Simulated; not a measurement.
Levels about the gap of amorphous Ga24O36 (60 atoms in a cell of 806 Å³, 4.63 g/cm³; zone centre alone, so wide bands show as single levels with stretches between that a denser mesh fills), at the geometry that PBE relaxed, where it gives -1.9 GPa on a denser mesh. The participation number counts the atoms over which a state spreads; weights are charges in smoothed Voronoi cells. The levels come from a single point, so bond lengths are those of that geometry. Method of the levels: PBE, scalar-relativistic without spin-orbit coupling. Sampling: the zone centre alone; Fermi-Dirac width 0.02 eV; no spin polarisation. At PBE the levels at the filled edge of the gap are localised (band-tail or defect states), and the nearest spread-out levels lie 2.0 eV apart at the zone centre.

The cell was made by melting and quenching with the CHGNet potential and then relaxed with DFT. O atoms were pushed apart under 1.9 Å during the dynamics, to hinder bonds among them. The hot cell started wider than the set density and was brought back towards it in steps. It is the lowest in DFT energy of 2 quenches. It is a model cell: composition and starting density were chosen by hand, and all elements were melted together. No dispersion term was used. A short ab initio anneal came between quench and relaxation. Its density started from a set value of 4.63 and ended at 4.63 g/cm³. Cooling (nominally 440 K/ps over its main leg) ran many orders faster than in experiment, which tends to leave more defects and strain. Values belong to this one cell and scatter from quench to quench. The volume was held where the preparation left it and the shape relaxed, at a PBE pressure of -1.9 GPa (tension). Stress components on the final sampling reach 2.0 GPa.

```tsv
E - E(highest filled), eV	filling	participation number	largest on	weight O	weight Ga
-0.64	filled	5.6	O, 3 neighbours	0.95	0.05
-0.60	filled	7.7	O, 3 neighbours	0.95	0.05
-0.52	filled	9.1	O, 3 neighbours	0.94	0.06
-0.45	filled	5.6	O, 2 neighbours	0.94	0.06
-0.35	filled	6.9	O, 2 neighbours	0.94	0.06
-0.25	filled	3.7	O, 2 neighbours	0.95	0.05
0.00	filled	2.1	O, 2 neighbours	0.94	0.06
1.18	empty	53.3	Ga, 4 neighbours	0.53	0.47
3.50	empty	28.6	Ga, 4 neighbours	0.55	0.45
3.72	empty	33.5	Ga, 4 neighbours	0.57	0.43
3.90	empty	31.9	Ga, 4 neighbours	0.55	0.45
4.09	empty	34.4	Ga, 4 neighbours	0.58	0.42
4.27	empty	43.5	Ga, 6 neighbours	0.55	0.45
4.43	empty	39.0	Ga, 4 neighbours	0.55	0.45
```

Most localised among these is the filled level at +0.00 eV, on a O atom, which has 2 neighbours (Ga 1.81 Å, Ga 1.83 Å).
